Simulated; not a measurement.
Levels about the gap of amorphous Hf$_{18}$O$_{41}$P$_{2}$ (61 atoms in a cell of 788 Å³, 8.28 g/cm³; zone centre alone, so wide bands show as single levels with stretches between that a denser mesh fills), at the geometry that PBE relaxed, where it gives 0.0 GPa on a denser mesh. The participation number counts the atoms over which a state spreads; weights are charges in smoothed Voronoi cells. The levels come from a single point, so bond lengths are those of that geometry. Method of the levels: PBE, scalar-relativistic without spin-orbit coupling. Sampling: the zone centre alone; Fermi-Dirac width 0.02 eV; no spin polarisation. At PBE the levels at the filled edge of the gap are localised (band-tail or defect states), and the nearest spread-out levels lie 4.2 eV apart at the zone centre.

A CHGNet melt-quench gave the starting glass, which DFT then relaxed. O atoms were pushed apart under 1.9 Å during the dynamics, to hinder bonds among them. The hot cell started wider than the set density and was brought back towards it in steps. It is the lowest in DFT energy of 2 quenches. It is a model cell: composition and starting density were chosen by hand, and all elements were melted together. No dispersion term was used. Its density started from a set value of 8.17 and ended at 8.28 g/cm³. Cooling (nominally 450 K/ps over its main leg) ran many orders faster than in experiment, which tends to leave more defects and strain. One small periodic cell is one sample of the glass; other quenches scatter about these values. Volume and shape were free in the relaxation. On a 2×2×2 Γ-centred mesh force components of up to 0.12 eV/Å stay, since the relaxation ran on the zone centre alone.

```csv
"E - E(highest filled), eV",filling,participation number,largest on,weight O,weight Hf,weight P
-0.45,filled,21.8,"O, 2 neighbours",0.94,0.06,0.00
-0.42,filled,29.5,"O, 3 neighbours",0.95,0.05,0.00
-0.34,filled,20.0,"O, 3 neighbours",0.94,0.06,0.00
-0.32,filled,12.4,"O, 3 neighbours",0.94,0.06,0.00
-0.24,filled,5.7,"O, 2 neighbours",0.93,0.06,0.00
-0.13,filled,8.2,"O, 4 neighbours",0.94,0.06,0.00
0.00,filled,3.5,"O, 3 neighbours",0.96,0.04,0.00
3.92,empty,14.7,"Hf, 7 neighbours",0.39,0.60,0.01
4.08,empty,39.6,"Hf, 5 neighbours",0.51,0.48,0.01
4.17,empty,21.3,"Hf, 5 neighbours",0.38,0.61,0.01
4.26,empty,17.8,"Hf, 7 neighbours",0.39,0.61,0.01
4.43,empty,27.3,"Hf, 6 neighbours",0.39,0.61,0.00
4.44,empty,25.8,"Hf, 6 neighbours",0.38,0.62,0.00
4.47,empty,28.0,"Hf, 6 neighbours",0.38,0.62,0.00
```

Most localised among these is the filled level at +0.00 eV, on a O atom, which has 3 neighbours (Hf 2.07 Å, Hf 2.11 Å, Hf 2.19 Å).
